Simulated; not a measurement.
Cell and atoms of amorphous silicon (Si$_{64}$):

```yaml
crystal:
  lattice:
    - [10.97566, -0.10405, -0.04536]
    - [-0.10405, 10.60223, -0.29319]
    - [-0.04536, -0.29319, 11.18206]
  atoms:
    - { symbol: Si, position: [0.34195, 0.14944, 0.17900] }
    - { symbol: Si, position: [0.13327, 0.14918, 0.14753] }
    - { symbol: Si, position: [0.17346, 0.02921, 0.81431] }
    - { symbol: Si, position: [0.38365, 0.81465, 0.58633] }
    - { symbol: Si, position: [0.38976, 0.07370, 0.37168] }
    - { symbol: Si, position: [0.17035, 0.15872, 0.64540] }
    - { symbol: Si, position: [0.98801, 0.47906, 0.11735] }
    - { symbol: Si, position: [0.62653, 0.42283, 0.10246] }
    - { symbol: Si, position: [0.77071, 0.21051, 0.54807] }
    - { symbol: Si, position: [0.38581, 0.97842, 0.85617] }
    - { symbol: Si, position: [0.73474, 0.22547, 0.82015] }
    - { symbol: Si, position: [0.11690, 0.38317, 0.25226] }
    - { symbol: Si, position: [0.30497, 0.61520, 0.89457] }
    - { symbol: Si, position: [0.52524, 0.69378, 0.47097] }
    - { symbol: Si, position: [0.75600, 0.96689, 0.44619] }
    - { symbol: Si, position: [0.74044, 0.89657, 0.90944] }
    - { symbol: Si, position: [0.25711, 0.67743, 0.69942] }
    - { symbol: Si, position: [0.81900, 0.11054, 0.10778] }
    - { symbol: Si, position: [0.81969, 0.61810, 0.37595] }
    - { symbol: Si, position: [0.46429, 0.47894, 0.24155] }
    - { symbol: Si, position: [0.82298, 0.39587, 0.34805] }
    - { symbol: Si, position: [0.22926, 0.49246, 0.57881] }
    - { symbol: Si, position: [0.81814, 0.33744, 0.14448] }
    - { symbol: Si, position: [0.62698, 0.01140, 0.12656] }
    - { symbol: Si, position: [0.51090, 0.46495, 0.45157] }
    - { symbol: Si, position: [0.55818, 0.29559, 0.93420] }
    - { symbol: Si, position: [0.40588, 0.38113, 0.61255] }
    - { symbol: Si, position: [0.84072, 0.72224, 0.98454] }
    - { symbol: Si, position: [0.79713, 0.88334, 0.70339] }
    - { symbol: Si, position: [0.90760, 0.67747, 0.17813] }
    - { symbol: Si, position: [0.30330, 0.36137, 0.14348] }
    - { symbol: Si, position: [0.46814, 0.01187, 0.66781] }
    - { symbol: Si, position: [0.75287, 0.56330, 0.69805] }
    - { symbol: Si, position: [0.46339, 0.78103, 0.91364] }
    - { symbol: Si, position: [0.65705, 0.61769, 0.01487] }
    - { symbol: Si, position: [0.64428, 0.29279, 0.40808] }
    - { symbol: Si, position: [0.95272, 0.83859, 0.36672] }
    - { symbol: Si, position: [0.07590, 0.81770, 0.18654] }
    - { symbol: Si, position: [0.47375, 0.10745, 0.01467] }
    - { symbol: Si, position: [0.72720, 0.72045, 0.54755] }
    - { symbol: Si, position: [0.57151, 0.60122, 0.82092] }
    - { symbol: Si, position: [0.22815, 0.33882, 0.92978] }
    - { symbol: Si, position: [0.87299, 0.08697, 0.90649] }
    - { symbol: Si, position: [0.67889, 0.05819, 0.66643] }
    - { symbol: Si, position: [0.60197, 0.07853, 0.33015] }
    - { symbol: Si, position: [0.42096, 0.42598, 0.82431] }
    - { symbol: Si, position: [0.01102, 0.91518, 0.70360] }
    - { symbol: Si, position: [0.84915, 0.36203, 0.69239] }
    - { symbol: Si, position: [0.07785, 0.16914, 0.94779] }
    - { symbol: Si, position: [0.04652, 0.70299, 0.68242] }
    - { symbol: Si, position: [0.55812, 0.79689, 0.10460] }
    - { symbol: Si, position: [0.97738, 0.02122, 0.21872] }
    - { symbol: Si, position: [0.24870, 0.74008, 0.29254] }
    - { symbol: Si, position: [0.26576, 0.90272, 0.43774] }
    - { symbol: Si, position: [0.36691, 0.17003, 0.56541] }
    - { symbol: Si, position: [0.00293, 0.30988, 0.41992] }
    - { symbol: Si, position: [0.06205, 0.35241, 0.62431] }
    - { symbol: Si, position: [0.10340, 0.51763, 0.94256] }
    - { symbol: Si, position: [0.08431, 0.98878, 0.52424] }
    - { symbol: Si, position: [0.00728, 0.65513, 0.47512] }
    - { symbol: Si, position: [0.93734, 0.09816, 0.41787] }
    - { symbol: Si, position: [0.45952, 0.70254, 0.26375] }
    - { symbol: Si, position: [0.93728, 0.59878, 0.82899] }
    - { symbol: Si, position: [0.17624, 0.55972, 0.38755] }
```

Calculation: PBE, scalar-relativistic without spin-orbit coupling (plane waves to 420 eV, PAW). Neutral PBE cell, which sets pressure and energy (the geometry was relaxed on one k-point, so the pressure is what the change of mesh leaves): sampling: a 2×2×2 Γ-centred mesh; Fermi-Dirac width 0.05 eV; no spin polarisation.

A CHGNet melt-quench gave the starting glass, which DFT then relaxed. The hot cell started wider than the set density and was brought back towards it in steps. It is the lowest in DFT energy of 2 quenches. It is a model cell: composition and starting density were chosen by hand, and all elements were melted together. No dispersion term was used. Its density started from a set value of 2.35 and ended at 2.30 g/cm³. The simulated quench (nominally 120 K/ps over its main leg) is rapid and tends to freeze in more defects than a deposited or slowly cooled glass has. Values belong to this one cell and scatter from quench to quench. Volume and shape were free in the relaxation.

Task: Give the pressure, the energy against reference phases and the spacing of the highest filled and lowest empty levels.

Result: 
| Property | Value |
|---|---|
| Pressure on a 2×2×2 Γ-centred mesh | 0.14 GPa |
| Largest force and stress component on that mesh (the relaxation ran on one k-point at (1/4, 1/4, 1/4)) | 0.26 eV/Å and 0.4 GPa |
| Energy relative to silicon (lowest mix at this level among the phases computed, not always the ambient ones) | 305 meV/atom |
| Gap on a 2×2×2 Γ-centred mesh (PBE) | within the smearing (under twice its width) |

Task: At PBE and the zone centre, how localised are the states just below and above the Fermi level (participation number: the atoms over which a state spreads)?

Result: The highest filled state is spread over 37.7 atoms' worth, largest on Si2, with weights by element (charge in smoothed Voronoi cells) Si 1.00. The lowest empty state is spread over 37.9 atoms' worth, largest on Si2, with weights by element (charge in smoothed Voronoi cells) Si 1.00.

The levels at the Fermi energy are partly filled. A closed spacing in one fast-quenched cell at PBE doesn't show the material to be a metal.

Bonds are counted up to Si-Si 2.72 Å.

A PBE run on one k-point at (1/4, 1/4, 1/4), where the levels keep a gap of 0.37 eV, started with 1 μB on atoms that lack a bond or may hold spare charge lost its moments; other starts weren't tried.
